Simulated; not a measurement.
Take Bi2Se3 in the Bi2Te3 type structure (space group R-3m, No. 166; a = 4.144 Å, c = 28.445 Å (hexagonal axes)) as the base.

(Cell as relaxed with PBE-D3(BJ).)

Levels (PAW, earlier PAW set): PBE-D3(BJ) (420 eV, no spin-orbit coupling); r2SCAN+rVV10 (500 eV, spin-orbit coupling left out).

Each level relaxes its own structure.

```tsv
base	PBE-D3(BJ)	r2SCAN+rVV10
volume per atom	28.21 Å³	29.03 Å³
lattice parameter a	4.144 Å	4.145 Å
band gap	0.16 eV	0.60 eV
```

Perturbation: a free-standing slab of 4 layers (20 atoms, 5 a layer) is cut normal to the stacking axis, with 15 Å of vacuum and the in-plane cell relaxed.

```tsv
quantity	PBE-D3(BJ)	r2SCAN+rVV10
band gap	0.32 eV	…
valence-band top at Γ (three highest levels, from the VBM)	0.00, -0.19, -0.35 eV	…
shift of the gap caused by the change	+0.16 eV	…
```

**Question.** Given the PBE-D3(BJ) results, estimate those of r2SCAN+rVV10.

**Answer.** 
- band gap, r2SCAN+rVV10: 0.67 eV
- valence-band top at Γ (three highest levels, from the VBM), r2SCAN+rVV10: 0.00, -0.12, -0.25 eV
- shift of the gap caused by the change, r2SCAN+rVV10: +0.07 eV

PBE-D3(BJ)'s band gap lies 0.35 eV below r2SCAN+rVV10's; PBE-D3(BJ)'s shift of the gap caused by the change lies 0.09 eV above r2SCAN+rVV10's. Neither level is exact; r2SCAN+rVV10 is the comparison here, not a measurement.

With Bi present, leaving out spin-orbit coupling can change the band edges. No phonon test of stability was made. The zero or small gap of Bi2Se3 can change with the level of theory.
